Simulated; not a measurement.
Start from MoS₂ in the 2H-MoS2 type structure (space group P6_3/mmc, No. 194; a = 3.149 Å, c = 12.090 Å; layered, stacked along the Cartesian z axis). Axes: x lies along a and z along c of the hexagonal cell.

(Cell as relaxed with PBE-D3(BJ).)

Levels (PAW): PBE-D3(BJ) (420 eV, no spin-orbit coupling); r2SCAN+rVV10 (500 eV, spin-orbit coupling left out).

Each level relaxes its own structure.

```json
[
 {"base": "volume per atom", "PBE-D3(BJ)": "17.31 Å³", "r2SCAN+rVV10": "18.07 Å³"},
 {"base": "lattice parameter a", "PBE-D3(BJ)": "3.149 Å", "r2SCAN+rVV10": "3.173 Å"},
 {"base": "band gap", "PBE-D3(BJ)": "0.78 eV", "r2SCAN+rVV10": "1.01 eV"}
]
```

It is then changed as follows: tensor shear ε_xz = −0.42 % (engineering shear γ = -0.0084); the atoms relax in the strained cell.

```csv
quantity,PBE-D3(BJ),r2SCAN+rVV10
band gap,0.78 eV,1.02 eV
"pressure (mean of the normal stresses, compression positive)",0.00 GPa,0.01 GPa
smallest direct gap,1.70 eV,1.74 eV
hole mass,"1.0 mₑ along z, 0.61 mₑ across (at Γ)","0.87 mₑ along z, 0.69 mₑ across (at Γ)"
```

PBE-D3(BJ)'s band gap lies 0.24 eV below r2SCAN+rVV10's; PBE-D3(BJ)'s smallest direct gap lies 0.04 eV below r2SCAN+rVV10's. Neither level is exact; r2SCAN+rVV10 is the comparison here, not a measurement.

Effective masses come from finite differences of ±0.01 Å⁻¹. Stability against distortions was not tested.
